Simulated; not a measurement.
zinc blende AlN, (111) cell (AlN held in this type, which need not be the stable form), on its own PBE lattice.

```xyz
6
Lattice="3.1135 0.0000 0.0000 -1.5567 2.6963 0.0000 0.0000 0.0000 7.6264" Properties=species:S:1:pos:R:3 pbc="T T T"
Al     0.0000     0.0000     0.0000
N      0.0000     0.0000     1.9066
Al     0.0000     1.7976     2.5421
N      0.0000     1.7976     4.4487
Al     1.5567     0.8988     5.0843
N      1.5567     0.8988     6.9909
```

Levels used, each named beside its values: PBE (plane waves to 420 eV, PAW); r2SCAN (plane waves to 500 eV, PAW); PBE with spin-orbit coupling (plane waves to 420 eV, PAW); HSE06 (plane waves to 420 eV, PAW); HSE06 with spin-orbit coupling (plane waves to 420 eV, PAW). Geometries and values that name no level are of the first. Values not marked SOC have no spin–orbit coupling; PBE gaps are too small against experiment. Its k-point mesh 12×12×4, Fermi–Dirac width 0.01 eV. HSE06 ran on meshes of its own (9×9×3, 6×6×2); its edges and gaps are taken over the mesh and over extra points off it, mostly where PBE has its edges.

All levels ran on one geometry.

| level | mesh | gap (eV) | valence edge over the mean potential (eV) | conduction edge (eV) |
|---|---|---|---|---|
| PBE | 12×12×4 | 3.31 | 3.43 | 6.75 |
| r2SCAN | 12×12×4 | 3.92 | 3.17 | 7.09 |
| HSE06 | 9×9×3 | ? | ? | ? |
| PBE+SOC | 12×12×4 | 3.31 | 3.44 | 6.75 |
| HSE06+SOC | 6×6×2 | ? | ? | ? |

Complete the blanks.


- HSE06, gap (eV): 4.53
- HSE06, valence edge over the mean potential (eV): 2.50
- HSE06, conduction edge (eV): 7.03
- HSE06+SOC, gap (eV): 4.52
- HSE06+SOC, valence edge over the mean potential (eV): 2.51
- HSE06+SOC, conduction edge (eV): 7.03
